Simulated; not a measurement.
# A computed series for Ba: alloy series

Consider Ba in the bcc (W type) structure (space group Im-3m, No. 229).

```yaml
crystal:
  lattice:
    - [-2.53437, 2.53437, 2.53437]
    - [2.53437, -2.53437, 2.53437]
    - [2.53437, 2.53437, -2.53437]
  atoms:
    - { symbol: Ba, position: [0.00000, 0.00000, 0.00000] }
```

The other end (x = 1) is Ca in the bcc (W type) structure (space group Im-3m, No. 229; a model cell): 43.32 Å³/atom, gap zero; this end may not be an ambient phase.

Ca replaces a fraction x of Ba; each row is one arrangement (x, atoms in the cell, starting space group or random), fully relaxed.

Computed with Kohn–Sham DFT with the r2SCAN functional, run with PAW and 500 eV plane waves, no spin-orbit coupling.

Notes on the quantities. deviation of the volume from the linear: Vegard-type) interpolation; mixing energy: to 0.01 eV only: unlike meshes or grids.

```tsv
change	deviation of the volume from the linear	density	mixing energy	shortest interatomic distance
base	–	3.50 g/cm³	–	4.390 Å
x(Ca) = 0.25, 4 atoms, Fm-3m	-1.1 %	3.18 g/cm³	+0.02 eV/atom	4.248 Å
x(Ca) = 0.333, 3 atoms, P-3m1	-3.4 %	3.12 g/cm³	+0.02 eV/atom	4.128 Å
x(Ca) = 0.5, 4 atoms, P2_1/m	-0.5 %	2.73 g/cm³	+0.02 eV/atom	4.172 Å
x(Ca) = 0.5, 2 atoms, Cmmm	+0.5 %	2.70 g/cm³	+0.04 eV/atom	4.214 Å
```

Each cell is one ordered arrangement of few atoms, which overstates ordering effects compared with a random alloy. Stability against distortions was not tested. Under x(Ca) = 0.5, 2 atoms, Cmmm the cell changed shape so far that it is another structure. This is not the structure that Ca has at room temperature and ambient pressure.
